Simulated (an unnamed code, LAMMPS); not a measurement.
Ge well of 21 atomic layers along [001] in random Si0.3Ge0.7, interfaces graded over 8 layers

Cell 17.02 × 17.02 × 68.96 Å, Si134Ge730, 864 atoms. Prepared with Tersoff's 1989 multicomponent potential (SiCGe.tersoff) (LAMMPS): minimisation of the positions alone. The cell was held fixed here and under DFT; it isn't the potential's own, which leaves a pressure of -3.0 GPa in it. 

That structure was relaxed on with PBE, support functions at accuracy medium on the grid of 370 eV (unnamed code). Basis: localised support functions (accuracy medium) on a full density matrix. k-points: zone centre alone; occupations: Fermi-Dirac, 0.010 eV; spin polarisation not allowed. No spin-orbit coupling.

What does DFT change in the classical structure?

The energy falls by 0.4 meV an atom over 3 steps; atoms move by 0.035 Å root mean square, 0.07 Å at most.
| quantity | classical minimum | after DFT steps |
|---|---|---|
| 4-fold atoms (%) | 100.0 | 100.0 |
| spread of bond angles (°) | 0.9 | 1.1 |
